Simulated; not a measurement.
**PBE against PBEsol: Li2O2, pressure 0.7 GPa**

Take Li₂O₂ (space group P6_3/mmc, No. 194; a = 3.161 Å, c = 7.690 Å; with O–O pairs, as in a peroxide) as the base.

(Cell as relaxed with PBE.)

Levels (PAW): PBE (420 eV, no SOC); PBEsol (420 eV, scalar-relativistic without spin-orbit coupling).

Each level relaxes its own structure.

```
base                     PBE   PBEsol
-------------------  -------  -------
volume per atom      8.32 Å³  7.99 Å³
lattice parameter a  3.161 Å  3.123 Å
```

One thing is altered: a hydrostatic pressure of 0.7 GPa.

| quantity | PBE | PBEsol |
|---|---|---|
| c/a ratio | 2.431 | 2.421 |
| shortest interatomic distance | 1.542 Å | 1.522 Å |

PBE's c/a ratio lies 0.0107 above PBEsol's; PBE's shortest interatomic distance lies 0.0195 Å above PBEsol's (1.3 %). Neither level is exact; PBEsol is the comparison here, not a measurement.

Load acts through the strain it causes; cell and atoms are relaxed under it. Whether these cells are dynamically stable was not tested.
